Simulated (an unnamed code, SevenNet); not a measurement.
## SiO2 (P4₁2₁2, No. 92): lattice parameter c by level of theory

No measured value is used here.

```csv
level (code),value (Å)
SevenNet-l3i5 (SevenNet),?
LDA (unnamed code),6.868
PBE (unnamed code),7.100
PBEsol (unnamed code),7.012
PBE-D3(BJ) (unnamed code),?
r²SCAN (unnamed code),6.919
r²SCAN+rVV10 (unnamed code),6.745
```

Some entries are withheld; supply them.


- SevenNet-l3i5 (SevenNet), value (Å): 7.125
- PBE-D3(BJ) (unnamed code), value (Å): 6.813

Cutoffs differ between the levels. The unnamed code's density-functional and Hartree–Fock values are scalar-relativistic unless marked +SOC, with PAW data made under PBE.

Machine-learned potentials (SevenNet-l3i5) are trained on DFT data, which may include these solids.
